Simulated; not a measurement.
# Si on the 1x1 (111) surface of fcc Al, one in a 2x2 cell, started at the site 'top Al'

These are PBE (plane waves to 420 eV, PAW) values and carry that method's errors.

Model: 17-atom slab, 7.0 Å thick at the start under the adsorbate (thin: gaps and levels are the slab's own), 6x6x1 mesh, Fermi-Dirac 0.1 eV, dipole correction, 8 atoms held, the rest relaxed; held to the start's symmetry, so lower structures may exist; spin-polarised, no spin-orbit, no U, no dispersion correction. The starting moment vanished. At the end it is bonded to Al. In PBE this state lies 1.15 eV over the lowest of the starts that converged ('hollow Al-Al-Al over Al at depth 2.3 Å').

```json
{
 "adsorption_energy_against_bulk_silicon_per_atom": "1.77 eV",
 "work_function_of_the_top_face": "4.60 eV",
 "change_of_the_work_function": "0.57 eV",
 "change_of_the_step_from_the_bottom_to_the_top_vacuum_level_against_the_clean_slab": "0.58 eV",
 "energy_released_by_relaxation": "0.39 eV",
 "height of the binding atom over the mean of the host atoms within 0.3 Å of the top one": "1.499 Å",
 "magnetic_moment_of_the_cell": "0.00 μB",
 "nearest_host_atoms_of_the_binding_atom": "Al at 2.35 Å, Al at 3.23 Å, Al at 3.23 Å",
 "largest_move_of_a_host_atom": "0.44 Å",
 "cost": "roughly 6 core-minutes"
}
```

A negative adsorption energy means that the adsorbate is more stable on the surface than in its reference.
